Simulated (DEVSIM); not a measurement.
Structure: TiN/ZrO2/n-Si capacitor, at 300 K.

| layer (left to right) | material | thickness (nm) | Nd (cm⁻³) |
|---|---|---|---|
| 1 | ZrO2 | 6.30 | - |
| 2 | Si | 3400 | 2.8e16 |

Metal gate on the left, work function 4.7 eV. Fixed charge at the semiconductor interface -8.4e10 cm⁻² (in units of +e); no interface traps.

This is a model device: material constants are rounded textbook-type values typed into the input, and sizes, dopings and lifetimes were drawn at random. Values at 300 K.

| parameter | ZrO2 | Si |
|---|---|---|
| gap (eV) | 5.7 | 1.124 |
| affinity (eV) | 2.6 | 4.05 |
| permittivity | 25 | 11.7 |
| Nc (cm⁻³) | - | 2.86e19 |
| Nv (cm⁻³) | - | 3.1e19 |

Simulated with DEVSIM: 1D Poisson equation in equilibrium, Boltzmann statistics, complete ionisation; no quantum confinement or tunnelling. Metal contacts follow the ideal Schottky-Mott rule: no Fermi-level pinning, no interface dipoles.

Base results: capacitance of the dielectric stack (μF/cm²) 3.51; flat-band voltage (V) 0.47; threshold voltage (band bending 2φF) (V) -0.31; minimum of the low-frequency capacitance (μF/cm²) 0.0607.

**Question.** What follows from this one change: gate work function 4.7 → 4.4 eV?

**Answer.** capacitance of the dielectric stack little changed (3.51 μF/cm²); flat-band voltage 0.47 → 0.17 V; threshold voltage (band bending 2φF) -0.31 → -0.61 V; minimum of the low-frequency capacitance little changed (0.0607 μF/cm²).

**Question.** What follows from this one change: interface trap density 0 → 1e+12 cm^-2 eV^-1?

**Answer.** capacitance of the dielectric stack little changed (3.51 μF/cm²); flat-band voltage 0.47 → 0.49 V; threshold voltage (band bending 2φF) -0.31 → -0.33 V; minimum of the low-frequency capacitance 0.0607 → 0.209 μF/cm².

**Question.** What follows from this one change: fixed charge -8.4e+10 → 7.416e+12 cm^-2?

**Answer.** capacitance of the dielectric stack little changed (3.51 μF/cm²); flat-band voltage 0.47 → 0.13 V; threshold voltage (band bending 2φF) -0.31 → -0.66 V; minimum of the low-frequency capacitance 0.0607 → 0.0621 μF/cm².

**Question.** What follows from this one change: substrate doping 2.8e+16 → 1.4e+15 cm^-3?

**Answer.** capacitance of the dielectric stack little changed (3.51 μF/cm²); flat-band voltage 0.47 → 0.40 V; threshold voltage (band bending 2φF) -0.31 → -0.22 V; minimum of the low-frequency capacitance 0.0607 → 0.0159 μF/cm².

**Question.** What follows from this one change: ZrO2 thickness 0.0063 → 0.0044 μm?

**Answer.** capacitance of the dielectric stack 3.51 → 5.03 μF/cm²; flat-band voltage little changed (0.47 V); threshold voltage (band bending 2φF) little changed (-0.31 V); minimum of the low-frequency capacitance little changed (0.0609 μF/cm²).
